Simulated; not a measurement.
A structure of Y-slab on hBN (a run towards one local minimum of the spacing) (with B/N of the lower layer towards Y of the upper; layers strained to one cell), relaxed in a fixed cell with the upper two Y layers (the last eight atoms) held in x and y and free only along z:

```xyz
34
Lattice="7.5265 0.0000 0.0000 -3.7632 6.5181 0.0000 0.0000 0.0000 29.5300" Properties=species:S:1:pos:R:3 pbc="T T T"
B      0.0000     1.4476     9.1929
B     -1.2593     3.6184     9.1765
B     -2.5095     5.7943     9.1929
B      2.4905     1.4379     9.5900
B      1.2593     3.6184     9.1765
B      0.0000     5.7995     9.1765
B      5.0360     1.4379     9.5900
B      3.7632     3.6423     9.5900
B      2.5095     5.7943     9.1929
N      1.2379     0.7147     9.2655
N      0.0000     2.9014     9.1675
N     -1.2505     5.0674     9.1675
N      3.7632     0.7047     9.4275
N      2.4919     2.9067     9.4275
N      1.2505     5.0674     9.1675
N      6.2886     0.7147     9.2655
N      5.0345     2.9067     9.4275
N      3.7632     5.0887     9.2655
Y      2.0079     3.1862    11.8791
Y      0.0000     6.6639    11.8791
Y     -2.0078     3.1862    11.8791
Y     -3.7632     6.5181    11.6077
Y      3.7632     2.1727    14.7039
Y      1.9210     5.4545    14.6010
Y      0.0000     2.1272    14.6010
Y     -1.9210     5.4545    14.6010
Y      1.8816     3.2590    17.3889
Y      0.0000     6.5181    17.3889
Y     -1.8816     3.2590    17.3889
Y     -3.7632     6.5181    17.3782
Y      3.7632     2.1727    20.0856
Y      1.8816     5.4318    20.0660
Y      0.0000     2.1727    20.0660
Y     -1.8816     5.4318    20.0660
```

Level of theory: PBE+D3(BJ) (plane waves to 420 eV, PAW). No spin–orbit coupling. Its k-point mesh 5×5×1, Fermi–Dirac width 0.05 eV. A dipole correction is on.

What forces act on the atoms (eV/Å, in the order given)?


```
atom      Fx      Fy      Fz
----  ------  ------  ------
B1     0.000  -0.005   0.003
B2    -0.001   0.000  -0.008
B3    -0.004   0.003   0.003
B4     0.005   0.003   0.001
B5     0.001   0.000  -0.008
B6     0.000   0.001  -0.008
B7    -0.005   0.003   0.001
B8     0.000  -0.006   0.001
B9     0.004   0.003   0.003
N10    0.003   0.002  -0.004
N11    0.000  -0.006   0.011
N12   -0.005   0.003   0.011
N13    0.000   0.012  -0.002
N14    0.011  -0.006  -0.002
N15    0.005   0.003   0.011
N16   -0.003   0.002  -0.004
N17   -0.011  -0.006  -0.002
N18    0.000  -0.003  -0.004
Y19   -0.001   0.000   0.002
Y20    0.000  -0.001   0.002
Y21    0.001   0.000   0.002
Y22    0.000   0.000  -0.005
Y23    0.000   0.000  -0.001
Y24    0.005   0.003  -0.001
Y25    0.000  -0.006  -0.001
Y26   -0.005   0.003  -0.001
Y27   -0.052   0.030   0.000
Y28    0.000  -0.060   0.000
Y29    0.052   0.030   0.000
Y30    0.000   0.000  -0.002
Y31    0.000   0.000   0.003
Y32   -0.012  -0.007  -0.001
Y33    0.000   0.014  -0.001
Y34    0.012  -0.007  -0.001
```
